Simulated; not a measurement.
**Carrier doping in Cu3N**

The parent structure is Cu3N (space group Pm-3m, No. 221; a = 3.7872 Å).

Carriers are added at fixed cell with a uniform background; the Fermi–Dirac width is that of 300 K.

The values are results of r2SCAN/PAW, without spin-orbit coupling, not measurements.

Notes on the quantities. Fermi level from band edge: Fermi level relative to the doped band's edge (positive inside the band; to 0.05 eV).

```tsv
electron density (10^21 cm⁻³)	Fermi level from band edge (eV)
1.5	0.50
2	?
7	1.25
10	1.55
```

Question: Fit E_F = C n^s, fitted as a line in log–log form (a parabolic band gives s = 2/3) to the rows shown and predict the withheld row.

Answer: Least squares on the printed values gives C = 0.39 eV, s = 0.60 (largest residual 0.00 eV); this predicts 0.59 eV, and the run gives 0.65 eV, in agreement.

Charged cell with a jellium background: band edges are those of the host's band count, energies are not comparable with the neutral cell, and many-body gap narrowing is missing. Stability against distortions was not tested. The final runs are not spin-polarised.
